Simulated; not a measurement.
Formation energy of the localised charge states of S on the O site (S_O) in alpha quartz (start: the O site; 72-site cell, 2×2×2 Γ-centred sampling) against the Fermi level, Si-rich (Δμ(O) = -4.16 eV, Δμ(S) = -1.03 eV, bounded by SiS2 (Ibam); only phases computed here count, gases as isolated molecules at 0 K). Calculation: PBE, PAW (plane waves to 420 eV).

Charges with a result: +1, 0, −1. Others weren't obtained, and one of them could lie lower, also by skipping a charge.

Cell and caveats: 72-site cell; 2×2×2 Γ-centred k-points; host gap 5.68 eV; charged states image-corrected; finite-size errors of tenths of an eV; flagged in the runs: a doubtful potential alignment, a host whose relaxation on this sampling wasn't shown to rest, a strain field that reaches the edge of the cell.

Left out: charge −1 (carrier in host band states).

```tsv
E_F − E_VBM (eV)	q = +1	q = 0
0.00	0.37	0.86
0.71	1.08	0.86
1.42	1.79	0.86
2.13	2.50	0.86
2.84	3.21	0.86
3.55	3.92	0.86
4.26	4.63	0.86
4.97	5.34	0.86
5.68	6.05	0.86
```

Crossings of the lowest lines: (+1/0) at 0.50 eV.
